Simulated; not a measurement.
**BN: response to strain**

Consider BN in the zinc blende structure (space group F-43m, No. 216; a = 3.606 Å). Axes: x, y, z lie along the cube axes.

Strains are applied to the cell and any free atomic positions relax; under biaxial strain the out-of-plane vector relaxes too.

All numbers come from PBEsol, PAW, 420 eV (without spin-orbit coupling).

Notes on the quantities. pressure: mean of the normal stresses, compression positive.

| change | pressure | band gap | electron mass |
|---|---|---|---|
| base | 0.00 GPa | 4.30 eV | 0.89 mₑ along k, 0.29 mₑ across (at X) |
| biaxial strain −3.00 %, plane normal [001], relaxed out of plane | 19.90 GPa | 3.93 eV | 0.84 mₑ along k, 0.29 mₑ across (at X) |
| biaxial strain −2.50 %, plane normal [001], relaxed out of plane | 16.27 GPa | 3.99 eV | 0.85 mₑ along k, 0.29 mₑ across (at X) |
| biaxial strain −2.00 %, plane normal [001], relaxed out of plane | 12.78 GPa | 4.05 eV | 0.85 mₑ along k, 0.29 mₑ across (at X) |
| biaxial strain −1.50 %, plane normal [001], relaxed out of plane | 9.41 GPa | 4.12 eV | 0.86 mₑ along k, 0.29 mₑ across (at X) |
| biaxial strain +1.00 %, plane normal [001], relaxed out of plane | -5.73 GPa | 4.02 eV | 0.84 mₑ along k, 0.29 mₑ across (at X) |
| biaxial strain +1.50 %, plane normal [001], relaxed out of plane | -8.43 GPa | 3.89 eV | 0.86 mₑ along k, 0.30 mₑ across (at X) |
| biaxial strain +2.00 %, plane normal [001], relaxed out of plane | -11.05 GPa | 3.77 eV | 0.85 mₑ along k, 0.30 mₑ across (at X) |
| biaxial strain +2.50 %, plane normal [001], relaxed out of plane | -13.57 GPa | 3.64 eV | 0.85 mₑ along k, 0.30 mₑ across (at X) |
| biaxial strain +3.00 %, plane normal [001], relaxed out of plane | -16.00 GPa | 3.52 eV | 0.84 mₑ along k, 0.30 mₑ across (at X) |

Effective masses come from finite differences of ±0.01 Å⁻¹. Along k means along the line from Γ to the band edge. Gaps are Kohn–Sham eigenvalue differences; semilocal functionals usually give less than the measured gap. No phonon test of stability was made.
